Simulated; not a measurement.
Step 5 of the relaxation of N interstitial in TaN (P-6m2), charge 0: positions (Å) and forces (eV/Å). Calculation: PBE, PAW (plane waves to 420 eV). 4×4×3 shifted k-points, no spin polarisation. The relaxation began from host sites. No random moves were made, so the site's symmetry is held. Other starts of this defect can end lower.

```
97
Lattice="8.8501 0.0000 0.0000 0.0000 10.2192 0.0000 0.0000 0.0000 11.5910" Properties=species:S:1:pos:R:3:forces:R:3 pbc="T T T"
Ta     0.0000    -0.0001     1.3792    0.0000    0.0089    0.0723
Ta     1.4831     2.5641     1.3810   -0.0153   -0.0144    0.0486
N      0.0000     3.7786     0.0000    0.0000   -0.0241    0.0000
N      1.7745     0.6566     0.0000   -0.0193    0.0112    0.0000
Ta     0.0000     0.0074     4.3302    0.0000    0.0111    0.0006
Ta     1.4715     2.5556     4.3300   -0.0085   -0.0076    0.0119
N      0.0000     3.4184     2.8636    0.0000   -0.0130    0.0206
N      1.4796     0.8516     2.8684   -0.0053    0.0008    0.0341
Ta     0.0000     0.0074     7.2608    0.0000    0.0111   -0.0006
Ta     1.4715     2.5556     7.2611   -0.0085   -0.0076   -0.0119
N      0.0000     3.4005     5.7955    0.0000    0.0060    0.0000
N      1.4684     0.8578     5.7955    0.0004   -0.0012    0.0000
Ta     0.0000    -0.0001    10.2119    0.0000    0.0089   -0.0723
Ta     1.4831     2.5641    10.2100   -0.0153   -0.0144   -0.0486
N      0.0000     3.4184     8.7274    0.0000   -0.0130   -0.0206
N      1.4796     0.8516     8.7227   -0.0053    0.0008   -0.0341
Ta     0.0000     5.1908     1.4638    0.0000    0.0264   -0.0037
Ta     1.4785     7.6751     1.4545   -0.0134    0.0007    0.0419
N      0.0000     8.5310     0.0000    0.0000    0.0043    0.0000
N      1.4889     6.0129     0.0000    0.0102   -0.0116    0.0000
Ta     0.0000     5.1084     4.3493    0.0000   -0.0087    0.0250
Ta     1.4734     7.6679     4.3503    0.0132   -0.0079    0.0434
N      0.0000     8.5077     2.9251    0.0000   -0.0067   -0.1595
N      1.4833     5.9666     2.9128   -0.0045    0.0141   -0.0415
Ta     0.0000     5.1084     7.2417    0.0000   -0.0087   -0.0250
Ta     1.4734     7.6679     7.2407    0.0132   -0.0079   -0.0434
N      0.0000     8.5294     5.7955    0.0000   -0.0025    0.0000
N      1.4735     5.9632     5.7955   -0.0132   -0.0147    0.0000
Ta     0.0000     5.1908    10.1273    0.0000    0.0264    0.0037
Ta     1.4785     7.6751    10.1365   -0.0134    0.0007   -0.0419
N      0.0000     8.5077     8.6660    0.0000   -0.0067    0.1595
N      1.4833     5.9666     8.6782   -0.0045    0.0141    0.0415
Ta     2.9984    -0.0424     1.4644    0.0132   -0.0048   -0.0022
Ta     4.4251     2.5569     1.4560    0.0000    0.0125    0.0436
N      2.9492     3.3990     0.0000    0.0121    0.0147    0.0000
N      4.4251     0.8150     0.0000    0.0000    0.0409    0.0000
Ta     2.9463     0.0028     4.3511   -0.0061   -0.0005    0.0300
Ta     4.4251     2.5556     4.3496    0.0000   -0.0106    0.0636
N      2.9614     3.4162     2.9234    0.0027   -0.0042   -0.1703
N      4.4251     0.8565     2.9247    0.0000   -0.0077   -0.0507
Ta     2.9463     0.0028     7.2400   -0.0061   -0.0005   -0.0300
Ta     4.4251     2.5556     7.2414    0.0000   -0.0106   -0.0636
N      2.9443     3.4009     5.7955   -0.0120    0.0074    0.0000
N      4.4251     0.8511     5.7955    0.0000   -0.0251    0.0000
Ta     2.9984    -0.0424    10.1266    0.0132   -0.0048    0.0022
Ta     4.4251     2.5569    10.1350    0.0000    0.0125   -0.0436
N      2.9614     3.4162     8.6676    0.0027   -0.0042    0.1703
N      4.4251     0.8565     8.6663    0.0000   -0.0077    0.0507
Ta     2.9544     5.1051     1.4539    0.0072   -0.0174    0.0345
Ta     4.4251     7.6364     1.4544    0.0000   -0.0067    0.0149
N      2.9833     8.4729     0.0000   -0.0223    0.0250    0.0000
N      4.4251     5.9345     0.0000    0.0000    0.0261    0.0000
Ta     2.9489     5.1058     4.3500    0.0005    0.0218    0.0464
Ta     4.4251     7.6597     4.3530    0.0000   -0.0043    0.0262
N      2.9521     8.5037     2.9198   -0.0037   -0.0071   -0.0427
N      4.4251     5.9578     2.9080    0.0000   -0.0266   -0.0118
Ta     2.9489     5.1058     7.2410    0.0005    0.0218   -0.0464
Ta     4.4251     7.6597     7.2381    0.0000   -0.0043   -0.0262
N      2.9492     8.5165     5.7955    0.0029    0.0147    0.0000
N      4.4251     5.9557     5.7955    0.0000    0.0095    0.0000
Ta     2.9544     5.1051    10.1372    0.0072   -0.0174   -0.0345
Ta     4.4251     7.6364    10.1366    0.0000   -0.0067   -0.0149
N      2.9521     8.5037     8.6712   -0.0037   -0.0071    0.0427
N      4.4251     5.9578     8.6830    0.0000   -0.0266    0.0118
Ta     5.8517    -0.0424     1.4644   -0.0132   -0.0048   -0.0022
Ta     7.3670     2.5641     1.3810    0.0153   -0.0144    0.0486
N      5.9009     3.3990     0.0000   -0.0121    0.0147    0.0000
N      7.0756     0.6566     0.0000    0.0193    0.0112    0.0000
Ta     5.9039     0.0028     4.3511    0.0061   -0.0005    0.0300
Ta     7.3787     2.5556     4.3300    0.0085   -0.0076    0.0119
N      5.8887     3.4162     2.9234   -0.0027   -0.0042   -0.1703
N      7.3705     0.8516     2.8684    0.0053    0.0008    0.0341
Ta     5.9039     0.0028     7.2400    0.0061   -0.0005   -0.0300
Ta     7.3787     2.5556     7.2611    0.0085   -0.0076   -0.0119
N      5.9058     3.4009     5.7955    0.0120    0.0074    0.0000
N      7.3817     0.8578     5.7955   -0.0004   -0.0012    0.0000
Ta     5.8517    -0.0424    10.1266   -0.0132   -0.0048    0.0022
Ta     7.3670     2.5641    10.2100    0.0153   -0.0144   -0.0486
N      5.8887     3.4162     8.6676   -0.0027   -0.0042    0.1703
N      7.3705     0.8516     8.7227    0.0053    0.0008   -0.0341
Ta     5.8957     5.1051     1.4539   -0.0072   -0.0174    0.0345
Ta     7.3716     7.6751     1.4545    0.0134    0.0007    0.0419
N      5.8669     8.4729     0.0000    0.0223    0.0250    0.0000
N      7.3612     6.0129     0.0000   -0.0102   -0.0116    0.0000
Ta     5.9012     5.1058     4.3500   -0.0005    0.0218    0.0464
Ta     7.3767     7.6679     4.3503   -0.0132   -0.0079    0.0434
N      5.8981     8.5037     2.9198    0.0037   -0.0071   -0.0427
N      7.3668     5.9666     2.9128    0.0045    0.0141   -0.0415
Ta     5.9012     5.1058     7.2410   -0.0005    0.0218   -0.0464
Ta     7.3767     7.6679     7.2407   -0.0132   -0.0079   -0.0434
N      5.9010     8.5165     5.7955   -0.0029    0.0147    0.0000
N      7.3766     5.9632     5.7955    0.0132   -0.0147    0.0000
Ta     5.8957     5.1051    10.1372   -0.0072   -0.0174   -0.0345
Ta     7.3716     7.6751    10.1365    0.0134    0.0007   -0.0419
N      5.8981     8.5037     8.6712    0.0037   -0.0071    0.0427
N      7.3668     5.9666     8.6782    0.0045    0.0141    0.0415
N      0.0000     1.7177     0.0000    0.0000    0.0303    0.0000
```

The cell's energy here lies 0.007 eV above the relaxed end, reached after 7 steps.
